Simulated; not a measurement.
Start of a relaxation of TaSe2 on TaSe2 (TaSe2 trigonal-prismatic (1H); facing Se atop Se, which symmetry holds and which is mostly a maximum against sliding):

```xyz
6
Lattice="3.4374 0.0000 0.0000 -1.7187 2.9769 0.0000 0.0000 0.0000 27.8200" Properties=species:S:1:pos:R:3 pbc="T T T"
Se     1.7187     0.9923     9.0000
Ta     0.0000     1.9846    10.6800
Se     1.7187     0.9923    12.3600
Se     1.7187     0.9923    15.4600
Ta     0.0000     1.9846    17.1400
Se     1.7187     0.9923    18.8200
```

Calculation: PBE (plane waves to 420 eV, PAW). Spin–orbit coupling is left out; the runs are not spin-polarised. Its k-point mesh 15×15×1, Fermi–Dirac width 0.05 eV. A dipole correction is on.

Without a dispersion term the force test is met over a range of spacings. Held fixed: the whole cell; free forces relaxed under 0.012 eV/Å.

Problem. What does it relax into, and how much energy is released?

Solution. The energy falls by 0.180 eV, and the end has space group P-6m2, which the start had and the run cannot lower; the largest move of an atom within the cell is 0.654 Å (Se6).

```xyz
6
Lattice="3.4374 0.0000 0.0000 -1.7187 2.9769 0.0000 0.0000 0.0000 27.8200" Properties=species:S:1:pos:R:3 pbc="T T T"
Se     1.7187     0.9923     8.3462
Ta     0.0000     1.9846    10.0337
Se     1.7187     0.9923    11.7199
Se     1.7187     0.9923    16.1001
Ta     0.0000     1.9846    17.7863
Se     1.7187     0.9923    19.4738
```
